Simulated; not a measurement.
A computed series for InP: response to strain and stress

Consider InP in the zinc blende structure (space group F-43m, No. 216).

```yaml
crystal:
  lattice:
    - [0.00000, 2.97977, 2.97977]
    - [2.97977, 0.00000, 2.97977]
    - [2.97977, 2.97977, 0.00000]
  atoms:
    - { symbol: P, position: [0.75000, 0.75000, 0.75000] }
    - { symbol: In, position: [0.00000, 0.00000, 0.00000] }
```

Cartesian axes are those of the cell as printed.

Atoms relax in every strained cell; under biaxial strain the out-of-plane vector relaxes, under stress the whole cell.

All numbers come from Kohn–Sham DFT with the PBE functional, run with PAW and 420 eV plane waves, no spin-orbit coupling.

Candidates:
(a) tensor shear ε_xy = −1.59 %
(b) isotropic strain −2.32 %
(c) strain tensor (xx, yy, zz, yz, xz, xy) = (+1.98, −1.28, −1.30, +1.11, +0.64, +0.30) %
(d) biaxial strain −2.22 %, plane normal [001]
(e) tensor shear ε_xz = +1.42 %

Notes on the quantities. energy relative to the base: free energy F.

### Question
Order them by energy relative to the base, lowest first.

### Answer
(e) tensor shear ε_xz = +1.42 % (+2.8 meV/atom), (a) tensor shear ε_xy = −1.59 % (+3.5 meV/atom), (c) strain tensor (xx, yy, zz, yz, xz, xy) = (+1.98, −1.28, −1.30, +1.11, +0.64, +0.30) % (+5.2 meV/atom), (d) biaxial strain −2.22 %, plane normal [001] (+7.2 meV/atom), (b) isotropic strain −2.32 % (+26 meV/atom)

Relaxations can't break the symmetry they start with, and stability was not tested.
